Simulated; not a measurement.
## B, pressure series

Base system: B in a hypothetical prototype structure (space group Cmce, No. 64), not the semiconducting phases built of B₁₂ icosahedra that boron takes at ambient pressure.

```cif
data_B4
_chemical_formula_sum 'B4'
_space_group_name_H-M_alt 'P 1'
_space_group_IT_number 1
_cell_length_a 3.04060
_cell_length_b 3.04060
_cell_length_c 3.26387
_cell_angle_alpha 90.000
_cell_angle_beta 90.000
_cell_angle_gamma 122.222
loop_
_space_group_symop_operation_xyz
  'x, y, z'
loop_
_atom_site_label
_atom_site_type_symbol
_atom_site_fract_x
_atom_site_fract_y
_atom_site_fract_z
_atom_site_occupancy
B1 B 0.34406 0.65594 0.59016 1
B2 B 0.65594 0.34406 0.40984 1
B3 B 0.84406 0.15594 0.90984 1
B4 B 0.15594 0.84406 0.09016 1
```

Cell and atoms are relaxed at each pressure.

Calculations: DFT with PBE, PAW potentials and a 420 eV plane-wave cutoff, scalar-relativistic without spin-orbit coupling.

Two rows of this table had their results exchanged by mistake.

```tsv
pressure	volume per atom (Å³)	shortest distance (Å)	band gap
P = −2 GPa	6.43	1.766	zero
P = −1 GPa	6.41	1.764	zero
P = 0.3 GPa	6.21	1.748	zero
P = 0.7 GPa	6.36	1.760	zero
P = 1.5 GPa	6.35	1.759	zero
P = 3 GPa	6.31	1.756	zero
P = 5 GPa	6.27	1.752	zero
P = 7.5 GPa	6.37	1.761	zero
P = 10 GPa	6.16	1.743	zero
```

Task: Which two?

Result: The rows for P = 0.3 GPa and P = 7.5 GPa: the volume has to fall steadily with pressure, so 6.37 Å³ belongs to P = 0.3 GPa and 6.21 Å³ to P = 7.5 GPa.

No symmetry-breaking start was tried, so stability is untested.
